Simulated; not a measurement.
## ZnCu, response to strain

Consider ZnCu in the CsCl type structure (space group Pm-3m, No. 221; a = 2.9085 Å; relaxed with 0.1 eV smearing). Axes: x, y, z lie along the cube axes.

Strains are applied to the cell and any free atomic positions relax; under biaxial strain the out-of-plane vector relaxes too.

Computed with PBEsol, PAW, 420 eV (no spin-orbit coupling).

Candidates:
(a) biaxial strain −2.08 %, plane normal [111], relaxed out of plane
(b) biaxial strain −0.42 %, plane normal [111], relaxed out of plane
(c) biaxial strain −2.50 %, plane normal [111], relaxed out of plane

Question: Order them by out-of-plane strain, highest first.

Answer: (c) biaxial strain −2.50 %, plane normal [111], relaxed out of plane (+1.58 %), (a) biaxial strain −2.08 %, plane normal [111], relaxed out of plane (+1.28 %), (b) biaxial strain −0.42 %, plane normal [111], relaxed out of plane (+0.23 %)

Stability against distortions was not tested. The final runs are not spin-polarised.
